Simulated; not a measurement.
W vacancy + Ta on the W site in bcc W. These are PBE, PAW (plane waves to 420 eV) values and carry that method's errors.

Input:

Input:
```yaml
crystal:
  lattice:
    - [9.55286799, 0.0, 0.0]
    - [0.0, 9.55286799, 0.0]
    - [0.0, 0.0, 9.55286799]
  atoms:
    - { symbol: Ta, position: [0.1617510326, 0.1617510326, 0.1617510326] }
    - { symbol: W, position: [-0.0018869046, -0.0018869046, 0.3334951022] }
    - { symbol: W, position: [0.1666031336, 0.1666031336, 0.4991374583] }
    - { symbol: W, position: [0.0001502354, 0.0001502354, 0.6698522994] }
    - { symbol: W, position: [0.1659971109, 0.1659971109, 0.8338557213] }
    - { symbol: W, position: [-0.0018869046, 0.3334951022, -0.0018869046] }
    - { symbol: W, position: [0.1666031336, 0.4991374583, 0.1666031336] }
    - { symbol: W, position: [-0.0005078103, 0.333424539, 0.333424539] }
    - { symbol: W, position: [0.1661099118, 0.5001802633, 0.5001802633] }
    - { symbol: W, position: [-0.0000151155, 0.3329120311, 0.6669467452] }
    - { symbol: W, position: [0.1667378458, 0.500592687, 0.833058695] }
    - { symbol: W, position: [0.0001502354, 0.6698522994, 0.0001502354] }
    - { symbol: W, position: [0.1659971109, 0.8338557213, 0.1659971109] }
    - { symbol: W, position: [-0.0000151155, 0.6669467452, 0.3329120311] }
    - { symbol: W, position: [0.1667378458, 0.833058695, 0.500592687] }
    - { symbol: W, position: [0.0003795433, 0.6672765567, 0.6672765567] }
    - { symbol: W, position: [0.1648677561, 0.8350745338, 0.8350745338] }
    - { symbol: W, position: [0.3334951022, -0.0018869046, -0.0018869046] }
    - { symbol: W, position: [0.4991374583, 0.1666031336, 0.1666031336] }
    - { symbol: W, position: [0.333424539, -0.0005078103, 0.333424539] }
    - { symbol: W, position: [0.5001802633, 0.1661099118, 0.5001802633] }
    - { symbol: W, position: [0.3329120311, -0.0000151155, 0.6669467452] }
    - { symbol: W, position: [0.500592687, 0.1667378458, 0.833058695] }
    - { symbol: W, position: [0.333424539, 0.333424539, -0.0005078103] }
    - { symbol: W, position: [0.5001802633, 0.5001802633, 0.1661099118] }
    - { symbol: W, position: [0.3340654343, 0.3340654343, 0.3340654343] }
    - { symbol: W, position: [0.4997765384, 0.4997765384, 0.4997765384] }
    - { symbol: W, position: [0.3330089556, 0.3330089556, 0.6672937813] }
    - { symbol: W, position: [0.5000388438, 0.5000388438, 0.8336189641] }
    - { symbol: W, position: [0.3329120311, 0.6669467452, -0.0000151155] }
    - { symbol: W, position: [0.500592687, 0.833058695, 0.1667378458] }
    - { symbol: W, position: [0.3330089556, 0.6672937813, 0.3330089556] }
    - { symbol: W, position: [0.5000388438, 0.8336189641, 0.5000388438] }
    - { symbol: W, position: [0.3331058838, 0.6671296924, 0.6671296924] }
    - { symbol: W, position: [0.5001161846, 0.8332767958, 0.8332767958] }
    - { symbol: W, position: [0.6698522994, 0.0001502354, 0.0001502354] }
    - { symbol: W, position: [0.8338557213, 0.1659971109, 0.1659971109] }
    - { symbol: W, position: [0.6669467452, -0.0000151155, 0.3329120311] }
    - { symbol: W, position: [0.833058695, 0.1667378458, 0.500592687] }
    - { symbol: W, position: [0.6672765567, 0.0003795433, 0.6672765567] }
    - { symbol: W, position: [0.8350745338, 0.1648677561, 0.8350745338] }
    - { symbol: W, position: [0.6669467452, 0.3329120311, -0.0000151155] }
    - { symbol: W, position: [0.833058695, 0.500592687, 0.1667378458] }
    - { symbol: W, position: [0.6672937813, 0.3330089556, 0.3330089556] }
    - { symbol: W, position: [0.8336189641, 0.5000388438, 0.5000388438] }
    - { symbol: W, position: [0.6671296924, 0.3331058838, 0.6671296924] }
    - { symbol: W, position: [0.8332767958, 0.5001161846, 0.8332767958] }
    - { symbol: W, position: [0.6672765567, 0.6672765567, 0.0003795433] }
    - { symbol: W, position: [0.8350745338, 0.8350745338, 0.1648677561] }
    - { symbol: W, position: [0.6671296924, 0.6671296924, 0.3331058838] }
    - { symbol: W, position: [0.8332767958, 0.8332767958, 0.5001161846] }
    - { symbol: W, position: [0.6672566887, 0.6672566887, 0.6672566887] }
    - { symbol: W, position: [0.8348122211, 0.8348122211, 0.8348122211] }
  host:
    repeats: [3, 3, 3]
    atoms:
      - { symbol: W, position: [0.0, 0.0, 0.0] }
      - { symbol: W, position: [0.5, 0.5, 0.5] }
basis:
  ecutwfc: 420
  ecutrho_ratio: 4
  xc_grid: 2
kpoints:
  mp_grid: { grid: [4, 4, 4], shift: [0.5, 0.5, 0.5] }
hamiltonian:
  xc: pbe
  dispersion: none
  pseudopotentials: { kind: paw }
scf:
  n_extra_bands: 84
  occupations: { method: fermi_dirac, width: 0.05 }
checkpoint:
  read: qp0m0.run
  write: qp0m0.mesh.run
  write_every: 1000
  write_wavefunctions: false
output:
  forces: true
  eigenvalues: true
  eigenstates:
    kpoints:
      - [0.0, 0.0, 0.0]
    e_range: [-1.0, 1.0]
    localisation: true
```

Output (later SCF tables left out, long numbers rounded):

```
WARN dft: RAYON_NUM_THREADS=8 ignored (pool sized by the plan → 8); use --threads N
Pseudopotentials: kind: paw
Pseudopotential: Ta, paw, valence charge 13
Pseudopotential: W, paw, valence charge 14
Functional definition: PBE
Crystal: 53 atoms, lattice volume = 871.769 Å³
Basis set: ecut = 420 eV, 17071 PW (Γ), exchange–correlation on 128×128×128 points (8 copies of the dense FFT grid, shifted against one another)
Bands: 455, of which v1, the nominal top of the filled ones, is band 371 counted from 1 (370 counted from 0)
Symmetry: 6 space group operations
Space group: R3m (ITA 160), of the structure as read, at distance tolerance 9.6e-5 Å
k-points: 10 of 64 (time reversal used)
Initial density: read from a saved state, or passed on in memory by an earlier SCF of this step, an earlier step, the calling program or the single point that …
Stability of the state it starts from, as read at its close in the unpolarized treatment …
Initial wavefunctions: pseudopotential atomic-orbital guess
Eigensolver: davidson
Functional: x = pbe(κ = 0.804, μ = 0.219515), c = pbe(β = 0.066725)
iter 1 solved again at ethr=2.66e-8 eV; its pass at ethr=3.10e-3 eV (dr2=1.97e-4 eV) is discarded
SCF iter   1: F=—  HF=-549940.332984 eV  |F-HF|=—  |Δ(HF+E_count)|=         —  Δρ=4.80e-7  dr2=1.04e-8  ethr=2.66e-8  ⟨swp⟩=4.3  Hψ=32279  notcnv=0
all-band conjugate gradients solve this SCF's bands
preconditioner: auto → Kerker (q_TF=auto, 2.655 Å⁻¹)
SCF iter   2: F=—  HF=-549940.335198 eV  |F-HF|=—  |Δ(HF+E_count)|=   2.21e-3  Δρ=2.26e-7  dr2=9.33e-10  ethr=1.40e-12  ⟨swp⟩=6.3  Hψ=19676  notcnv=0
SCF iter   3: F=-549940.335198 eV  HF=-549940.335198 eV  |F-HF|=0.00e0  |Δ(HF+E_count)|=  1.16e-10  Δρ=1.44e-7  dr2=4.59e-10  ethr=1.00e-12  ⟨swp⟩=1.0  Hψ=9142  notcnv=0
SCF 1 converged in 3 iterations: F = -549940.335198 eV  dr2 = 4.59e-10
NSCF: frozen V_eff on 1 k-points
SCF converged after 3 iterations
Free energy (F): -549940.335198 eV
Harris-Foulkes:  -549940.335198 eV  (|F-HF|=0.00e0)
Internal energy: -549940.156647 eV  (E = F + TS)
E sigma→0 (E₀):  -549940.245922 eV
Entropy (-TS):   -0.178552 eV (-3.369 meV/atom)
Fermi energy:    21.593464 eV
--- Per-component energies (eV) ---
  E_band       = -4980.885649
  E_kinetic    = 23720.865810
  E_local      = -34151.164489  (includes V_loc(G=0)·N_el)
  E_nonlocal   = 32.627041
  E_hartree    = 12312.023315
  E_xc         = -14085.186056
  E_vxc        = -12602.428120  (∫ρ·V_xc dr)
  E_paw        = -453640.246045  (= ΣΔE_a)
  E_vpaw       = -6604.830394  (= ΣTr[D̂ρ^β])
  E_aug_tail   = -0.003142  (compensation charges beyond the density's cutoff)
  E_ewald      = -84129.073081
  E_smearing   = -0.178552  (= −TS)
  E_closure    = 0.000000  (closes the sum)
  Σ components = -549940.335198   (vs F -549940.335198, Δ=0.00e0)
  [band-id]    e_kinetic+e_local+e_nonlocal+2·e_hartree+e_vxc+e_vpaw+e_augmentation_tail = -4980.886665   (vs E_band -4980.885649, Δ=-1.02e-3)
--- Forces (eV/Å), atoms counted from 1 ---
  atom   1  Ta    -0.00886962    -0.00886962    -0.00886962
  atom   2  W      0.00575436     0.00575436    -0.00474645
  atom   3  W     -0.00075228    -0.00075228     0.00416271
  atom   4  W      0.00032756     0.00032756    -0.00447075
  atom   5  W      0.00239361     0.00239361    -0.00064845
  atom   6  W      0.00575436    -0.00474645     0.00575436
  atom   7  W     -0.00075228     0.00416271    -0.00075228
  atom   8  W     -0.00881135     0.00200272     0.00200272
  atom   9  W      0.00284972     0.00016488     0.00016488
  atom  10  W     -0.00212650     0.00011442    -0.00005727
  atom  11  W      0.00135942    -0.00158038     0.00269617
  atom  12  W      0.00032756    -0.00447075     0.00032756
  atom  13  W      0.00239361    -0.00064845     0.00239361
  atom  14  W     -0.00212650    -0.00005727     0.00011442
  atom  15  W      0.00135942     0.00269617    -0.00158038
  atom  16  W     -0.00077978     0.00110548     0.00110548
  atom  17  W      0.00117424     0.00021449     0.00021449
  atom  18  W     -0.00474645     0.00575436     0.00575436
  atom  19  W      0.00416271    -0.00075228    -0.00075228
  atom  20  W      0.00200272    -0.00881135     0.00200272
  atom  21  W      0.00016488     0.00284972     0.00016488
  atom  22  W      0.00011442    -0.00212650    -0.00005727
  atom  23  W     -0.00158038     0.00135942     0.00269617
  atom  24  W      0.00200272     0.00200272    -0.00881135
  atom  25  W      0.00016488     0.00016488     0.00284972
  atom  26  W     -0.00581275    -0.00581275    -0.00581275
  atom  27  W      0.00263918     0.00263918     0.00263918
  atom  28  W      0.00093542     0.00093542    -0.00357309
  atom  29  W     -0.00095080    -0.00095080     0.00141969
  atom  30  W      0.00011442    -0.00005727    -0.00212650
  atom  31  W     -0.00158038     0.00269617     0.00135942
  atom  32  W      0.00093542    -0.00357309     0.00093542
  atom  33  W     -0.00095080     0.00141969    -0.00095080
  atom  34  W     -0.00335480     0.00238253     0.00238253
  atom  35  W      0.00235828    -0.00009389    -0.00009389
  atom  36  W     -0.00447075     0.00032756     0.00032756
  atom  37  W     -0.00064845     0.00239361     0.00239361
  atom  38  W     -0.00005727    -0.00212650     0.00011442
  atom  39  W      0.00269617     0.00135942    -0.00158038
  atom  40  W      0.00110548    -0.00077978     0.00110548
  atom  41  W      0.00021449     0.00117424     0.00021449
  atom  42  W     -0.00005727     0.00011442    -0.00212650
  atom  43  W      0.00269617    -0.00158038     0.00135942
  atom  44  W     -0.00357309     0.00093542     0.00093542
  atom  45  W      0.00141969    -0.00095080    -0.00095080
  atom  46  W      0.00238253    -0.00335480     0.00238253
  atom  47  W     -0.00009389     0.00235828    -0.00009389
  atom  48  W      0.00110548     0.00110548    -0.00077978
  atom  49  W      0.00021449     0.00021449     0.00117424
  atom  50  W      0.00238253     0.00238253    -0.00335480
  atom  51  W     -0.00009389    -0.00009389     0.00235828
  atom  52  W     -0.00359352    -0.00359352    -0.00359352
  atom  53  W      0.00227553     0.00227553     0.00227553
  max |Σ_I F_I| component: 1.37e-6 eV/Å
--- Band table (eV; the first three rows and the last of 10) ---
  k-point 0: bands = [bands 360 to 381 of 455] ["20.5286", "20.5904", "20.5904", "20.8084", "20.8084", "20.8735", "21.0590", "21.0669", "21.0669", "21.3206", "21.3919", "21.3919", "21.6999", "21.7003", "21.7439", "21.7439", "21.8235", "21.8235", "21.9016", "21.9016", "21.9955", "22.0191"]
  k-point 1: bands = [bands 360 to 381 of 455] ["20.7268", "20.8027", "20.9658", "20.9946", "21.0087", "21.0745", "21.1078", "21.1260", "21.1890", "21.2611", "21.2831", "21.3996", "21.5241", "21.5927", "21.7169", "21.7553", "21.9085", "21.9476", "21.9682", "22.1144", "22.1264", "22.1656"]
  k-point 2: bands = [bands 360 to 381 of 455] ["20.7215", "20.8278", "20.9760", "20.9912", "20.9939", "21.0845", "21.1114", "21.1443", "21.2176", "21.2645", "21.2800", "21.3811", "21.5492", "21.5689", "21.6753", "21.7595", "21.8629", "21.9709", "22.0084", "22.1056", "22.1207", "22.1568"]
  k-point 9: bands = [bands 360 to 381 of 455] ["20.8733", "20.9074", "21.1574", "21.2176", "21.2700", "21.4772", "21.4850", "21.5022", "21.5131", "21.6389", "21.6468", "21.6683", "21.7098", "21.7347", "21.9520", "21.9718", "22.0717", "22.0876", "22.1063", "22.2492", "22.2605", "22.3984"]
```
